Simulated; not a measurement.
# Response to strain in WS2

Start from WS$_{2}$ in the 2H-MoS2 type structure (space group P6_3/mmc, No. 194; layered, stacked along the Cartesian z axis).

```yaml
crystal:
  lattice:
    - [3.15408, 0.00000, 0.00000]
    - [-1.57704, 2.73152, 0.00000]
    - [0.00000, 0.00000, 12.13731]
  atoms:
    - { symbol: W, position: [0.33333, 0.66667, 0.25000] }
    - { symbol: W, position: [0.66667, 0.33333, 0.75000] }
    - { symbol: S, position: [0.33333, 0.66667, 0.62026] }
    - { symbol: S, position: [0.66667, 0.33333, 0.12026] }
    - { symbol: S, position: [0.66667, 0.33333, 0.37974] }
    - { symbol: S, position: [0.33333, 0.66667, 0.87974] }
```

Cartesian axes are those of the cell as printed.

Strains are applied to the cell and any free atomic positions relax.

Computed with PBE-D3(BJ), no spin-orbit coupling.

Candidates:
(a) isotropic strain −0.59 %
(b) uniaxial strain ε_xx = −1.39 %
(c) tensor shear ε_xz = −2.17 %
(d) isotropic strain −1.66 %

Notes on the quantities. energy relative to the base: free energy F.

Task: Order them by energy relative to the base, lowest first.

Result: (a) isotropic strain −0.59 % (+1.4 meV/atom), (c) tensor shear ε_xz = −2.17 % (+2.1 meV/atom), (b) uniaxial strain ε_xx = −1.39 % (+2.8 meV/atom), (d) isotropic strain −1.66 % (+11 meV/atom)

Whether these cells are dynamically stable was not tested.
